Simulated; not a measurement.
# A series of runs on RhS₂ (Pa-3, 12 atoms in the cell)

```xyz
12
Lattice="5.4631 0.0000 0.0000 0.0000 5.4631 0.0000 0.0000 0.0000 5.4631" Properties=species:S:1:pos:R:3 pbc="T T T"
Rh     0.0000     0.0000     0.0000
Rh     2.7315     0.0000     2.7315
Rh     2.7315     2.7315     0.0000
Rh     0.0000     2.7315     2.7315
S      2.0978     2.0978     2.0978
S      0.6337     3.3652     4.8293
S      4.8293     0.6337     3.3652
S      3.3652     4.8293     0.6337
S      3.3652     3.3652     3.3652
S      4.8293     2.0978     0.6337
S      0.6337     4.8293     2.0978
S      2.0978     0.6337     4.8293
```

Base run A: LDA (PW92), default PAW files made with PBE, self-consistent single point.

Its settings: kpoints.mp_grid.grid = 5 5 5; hamiltonian.xc = lda; hamiltonian.pseudopotentials = {kind: paw} (the program's default PAW files); scf.occupations.method = cold; scf.occupations.width = 0.2 eV.

The starting cell comes from a database of published, mostly measured structures (it also holds non-ambient and calculated ones), without a prior relaxation at this level. Its lattice was rescaled by a random factor within 2.5 % of one. Spin polarisation is off. In the base run, with a pressure of about 19 GPa the cell is away from its equilibrium volume at this level. The program's pressure includes its estimate of the finite-basis (Pulay) stress.

The cell is metallic in these runs, and all of them keep the 5 × 5 × 5 mesh. That is too coarse for the narrowest widths, where a few levels near the Fermi energy set the occupations, so the changes in force and pressure there belong partly to the mesh.

ΔF is the free energy per atom less that of run A. 

Run A gave: pressure (GPa) 18.58; largest force (eV/Å) 0.202; TS (meV/atom) 4.5.

Runs:
- B: scf.occupations.width = 0.002 eV
- C: scf.occupations.width = 0.01 eV
- D: scf.occupations.width = 0.025 eV
- E: scf.occupations.width = 0.05 eV
- F: scf.occupations.width = 0.1 eV
- G: scf.occupations.width = 0.15 eV
- H: scf.occupations.width = 0.3 eV
- I: scf.occupations.width = 0.5 eV
- J: scf.occupations.width = 0.8 eV

Problem. What does run D change against A?

Solution. The free energy goes up by 2.9 meV/atom, the pressure goes from 18.58 to 19.00 GPa and the largest force goes from 0.202 to 0.122 eV/Å.

Problem. What does run B change against A?

Solution. The free energy goes up by 2.9 meV/atom, the pressure goes from 18.58 to 18.90 GPa and the largest force goes from 0.202 to 0.137 eV/Å.

Problem. What does run J change against A?

Solution. The free energy falls by 38.1 meV/atom, the pressure goes from 18.58 to 18.69 GPa and the largest force stays at 0.202 eV/Å.

```csv
run,ΔF (meV/atom),pressure (GPa),largest force (eV/Å),TS (meV/atom)
A,0.00,18.58,0.202,4.5
B,2.9,18.90,0.137,0.0
C,2.9,18.92,0.134,0.0
D,2.9,19.00,0.122,0.1
E,2.7,18.93,0.135,0.4
F,2.2,18.78,0.163,1.7
G,1.10,18.67,0.186,3.3
H,-2.6,18.50,0.212,9.7
I,-12.3,18.47,0.219,32.1
J,-38.1,18.69,0.202,84.9
```

Keys are those of the program.
